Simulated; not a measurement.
Antifluorite Li₂Se was calculated with HSE06+SOC (plane waves, PAW).

Run with plane-wave cutoff 460 eV, 8×8×8 k mesh, Fermi–Dirac smearing 0.01 eV, PAW data made under PBE.

The cell has the measured lattice: a = 6.002 Å, b = 6.002 Å, c = 6.002 Å, α = 90.00°, β = 90.00°, γ = 90.00°.

Q: Estimate the band gap and smallest direct gap on the k points sampled that the calculation returns.

A: 
- band gap: 3.68 eV (on the SCF k mesh) (indirect)
- smallest direct gap on the k points sampled: 4.21 eV

Note: cell and atoms aren't relaxed at this level (pressure -0.6 GPa).

Static lattice: no zero-point or thermal effects.
